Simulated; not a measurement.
```xyz
2
Lattice="0.0000 2.8665 2.8092 2.8665 0.0000 2.8092 2.8665 2.8665 0.0000" Properties=species:S:1:pos:R:3 pbc="T T T"
Zn     0.0000     0.0000     0.0000
Se     1.4332     1.4332     1.4046
```

No spin polarisation.

Level of theory: PBE (plane waves to 420 eV, PAW, without spin-orbit coupling). Settings: 10×10×10 k-points, 0.05 eV Fermi–Dirac smearing.

**Question.** What electron mass does the calculation give?

**Answer.** 0.093 mₑ (at Γ).

**Question.** What band gap does the calculation give?

**Answer.** 1.18 eV.

**Question.** What is the computed valence-band top at Γ (three highest levels, from the VBM)?

**Answer.** 0.00, -0.07, -0.07 eV.

**Question.** What stress (xx, yy, zz, yz, xz, xy; compression positive) does the calculation give?

**Answer.** (0.96, 0.96, 1.63, 0.00, 0.00, 0.00) GPa.

The cells carry an imposed strain or load. Effective masses come from finite differences of ±0.01 Å⁻¹. Whether these cells are dynamically stable was not tested. The cell was made from ZnSe in the zinc blende structure (space group F-43m, No. 216) by this change: uniaxial strain ε_zz = −2.00 %.

The program is a code for electronic structure.
